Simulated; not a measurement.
Structure of amorphous silicon oxynitride (Si45O18N48) (periodic cell):

```
N16O6Si15
1.0
   11.14004     0.00000     0.00000
    0.00000    11.14004     0.00000
    0.00000     0.00000    11.14004
Si O N
45 18 48
Cartesian
  1.26084   8.71220   9.97989
  8.47979   3.97234  10.71118
  6.66662   1.62632   6.77965
  2.77002   1.88487   2.66513
  6.03747   3.51615   9.31540
 11.04520   6.47455   5.06061
  9.90293   6.42207   9.80345
  5.83487   7.65056   5.80311
  3.84845   2.33126   5.84547
  7.06099   9.71010   3.47320
  8.33695   5.53399   5.87356
  4.25088   1.56230  11.09176
  7.33084   6.34197   3.18432
  9.13119   2.80469   5.49111
  9.00757   7.34581   7.38586
  4.13124   5.32156   7.11679
  5.77819  10.07651   0.95775
  2.36496   1.72686   8.67150
  5.64971  10.67974   5.94485
  1.54950   6.81776   0.94982
  1.25857   7.04898   7.47343
  6.62600   5.87725   8.69294
  9.77740  10.31605   9.21541
  0.96076  10.21692   7.50396
 10.01769   5.64726   1.58892
  1.82639   3.88015   7.94174
  6.23249   3.93181   5.08353
  4.96738   8.22286   8.15126
  7.90625   0.73538   2.57935
  6.10088   7.80241   1.65870
  1.37421   9.02544   4.94906
  3.67132  10.40785  10.07753
  0.13629   1.88173   3.51945
  4.04404   6.17707   2.56699
  7.52439   9.86920   7.45699
  8.95843   2.84925   2.30465
 10.48181   8.52588   0.75802
 10.16272   4.58207   7.93023
  2.13991   0.22752   4.46285
 10.74754   1.66523   7.78596
  7.41572   8.41749   9.88828
  4.17132   8.98856   3.49702
  1.41652   4.63532   3.02567
 10.04995  10.24611   3.19287
  8.12936   1.60013   9.43092
  0.70659   1.11606   4.84162
  9.75142   1.62045   6.45187
  3.09808   4.94691   3.09233
  0.83216   8.23617   1.43491
  9.62912   9.29201   1.87823
  8.94302   6.13720   2.78185
  3.15166   6.71499   1.27000
 11.07772   9.32988   4.10630
  4.09351   9.33044   8.91738
  5.03333   2.76730  10.28953
  7.38366   2.34809   2.66464
  8.49021   8.78116   6.76421
  1.97952   0.43153   2.76379
  1.42928   7.09626  10.43029
  2.37886   9.63332  10.72815
  4.05365   7.32714   3.78229
 10.47215   9.95493   7.75867
  2.04323   3.19132   9.44348
  7.08260   4.76854   9.96643
  0.64788   5.53393   1.68274
  6.66449  10.82888   2.15591
  6.94053   2.23482   8.35825
  5.81192   6.12783   2.12102
  4.80983   8.94628   1.87667
  5.29516   4.78437   8.27947
  8.46722  10.67458   3.82652
  9.19526   4.17276   1.18074
  7.28718   2.70240   5.54885
 10.56411   0.63185   2.51150
  1.04269   7.53734   5.80550
  9.67787   4.70914   9.61193
  7.18787   8.05007   3.03636
  2.87116   2.66746   7.22791
  5.86733   9.23284   7.03584
  3.31131   1.60143   4.41205
 10.75413   6.36853   8.06087
  1.03262   0.72073   8.14861
  7.20715   5.22675   4.54962
  9.78003   2.84400   3.89005
  7.95005   2.38963  10.82533
  9.90005   6.88744   0.33984
  2.35239   5.50062   7.53187
  5.53272   9.78319   4.45496
  7.95654  10.01224   9.16621
  9.21867   4.21727   6.49796
  0.17410   3.35208   7.74132
  4.65230   4.00466   5.70213
  1.33203   2.94038   2.82910
  4.53504   7.04400   6.91358
  1.69792  10.30661   6.02098
  9.49288   6.77725   5.65738
  1.47494   8.61515   8.27504
  7.62987   6.20386   7.28313
  5.03997   1.12944   6.37377
  6.77716   8.69239   0.31364
  9.39657   1.19852   1.79914
  9.64166   0.94090   9.00379
  2.70215   9.57277   4.00590
  3.80474   2.10151   1.42132
  7.27478   0.06598   6.47896
  8.77908   7.54109   9.19480
  4.98721  11.02787  11.00218
  6.11878   7.48347   9.16187
  3.26973   0.87163   9.73734
 10.76624   9.38556  10.38706
  0.48012   5.19759   4.30114
```

Methods: PBE, scalar-relativistic without spin-orbit coupling; r2SCAN, scalar-relativistic without spin-orbit coupling. Neutral PBE cell, which sets geometry, pressure and energy: sampling: a 2×2×2 Γ-centred mesh; Fermi-Dirac width 0.02 eV; no spin polarisation.

A CHGNet melt-quench gave the starting glass, which DFT then relaxed. O and N atoms were pushed apart under 1.9 Å during the dynamics, to hinder bonds among them. The hot cell started wider than the set density and was brought back towards it in steps. It is the lowest in DFT energy of 2 quenches. It is a model cell: composition and starting density were chosen by hand, and all elements were melted together. No dispersion term was used. A short ab initio anneal came between quench and relaxation. The simulated quench is rapid and tends to freeze in more defects than a deposited or slowly cooled glass has. One small periodic cell is one sample of the glass; other quenches scatter about these values. The volume was free in the relaxation, at fixed shape.

Give the pressure and the spacing of the highest filled and lowest empty levels.


The pressure on a 2×2×2 Γ-centred mesh is 0.07 GPa, the largest force and stress component on that mesh (the relaxation ran on the zone centre alone) comes out as 0.04 eV/Å and 2.0 GPa and the gap between localised states on a 2×2×2 Γ-centred mesh (PBE) comes out as 0.90 eV. The gap between localised states at the zone centre (PBE) is 0.86 eV, the gap between localised states at the zone centre (r2SCAN) is 1.20 eV and the distance between the nearest levels spread over more than a fifth of the atoms or a third of the atoms of their main element (six at least) (PBE, zone centre) is 3.33 eV.

At PBE and the zone centre, how localised are the states just below and above the Fermi level (participation number: the atoms over which a state spreads)?

The highest filled state is spread over 4.2 atoms' worth, largest on N74, with weights by element (charge in smoothed Voronoi cells) N 0.76, Si 0.12, O 0.12. The lowest empty state is spread over 5.2 atoms' worth, largest on Si27, with weights by element (charge in smoothed Voronoi cells) Si 0.59, N 0.36, O 0.05.

At PBE the levels at both edges of the gap are localised (band-tail or defect states), and the nearest spread-out levels lie 3.3 eV apart at the zone centre.

Cut-offs for bonds: Si-Si 2.60 Å, Si-O 1.92 Å, Si-N 2.20 Å, O-O 1.58 Å, O-N 1.64 Å, N-N 1.70 Å. Two cations that share two anions don't count as bonded, nor two that share one unless they lie closer than Si-Si 2.38 Å.

Added carriers, by PBE, scalar-relativistic without spin-orbit coupling run with an electronic-structure code on the zone centre alone. Charged cells keep the cell fixed and stand in a uniform background, with no image correction, at a width of 0.01 eV; where the count is odd the moment is locked at 1 μB, unless the neutral cell bore moments. Each starts from the undistorted neutral geometry alone. PBE's self-interaction favours spread-out carriers, so it can miss traps that a hybrid finds.

What happens at PBE when the cell takes an extra electron and the atoms relax?

Relaxation lowers the charged cell by 0.95 eV. The largest moves are Si27 0.36 Å, N92 0.08 Å, N70 0.07 Å, Si11 0.07 Å. The moves centre on Si27, where the neutral cell's lowest empty state is largest, which points to the added electron settling there. No bond crosses its cut-off with a change of over 0.15 Å. Made neutral again at that geometry, the cell lies +0.55 eV from the neutral start (a closed shell was imposed there, with levels 0.20 eV apart, so this is an upper bound).

What happens at PBE when the cell takes a hole and the atoms relax?

Relaxation lowers the charged cell by 0.54 eV. The largest moves are O58 0.14 Å, Si33 0.13 Å, N85 0.13 Å, N74 0.13 Å. The level that was emptied spreads over 4.0 atoms' worth, most on N74 (weight 0.40): a localised (trapped) carrier, which neighbours of that atom can share. No bond crosses its cut-off with a change of over 0.15 Å. Made neutral again at that geometry, the cell lies +0.65 eV from the neutral start (a closed shell was imposed there, with levels 0.17 eV apart, so this is an upper bound).

A PBE run started with 1 μB on atoms that lack a bond or may hold spare charge lost its moments; other starts weren't tried.
